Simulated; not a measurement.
Consider ScCuO2 (space group P6_3/mmc, No. 194; a = 3.2029 Å, c = 11.2843 Å).

Computed with Kohn–Sham DFT with the PBEsol functional, run with PAW and 420 eV plane waves, no spin-orbit coupling.

For the base:

The c/a ratio is 3.523 and the band gap is 2.33 eV. The shortest interatomic distance is 1.811 Å.

Perturbation: cell and atoms relaxed at a pressure of 30 GPa.

Q: Predict the new c/a ratio, band gap and shortest interatomic distance.

A: The c/a ratio goes up by 0.212 to 3.735; the band gap falls by 0.25 eV (2.33 eV → 2.08 eV); the shortest interatomic distance drops by 0.062 Å, from 1.811 Å to 1.749 Å.

Load acts through the strain it causes; cell and atoms are relaxed under it. No phonon test of stability was made. No other phases were tried under pressure. No Hubbard U is applied. The final runs are not spin-polarised.
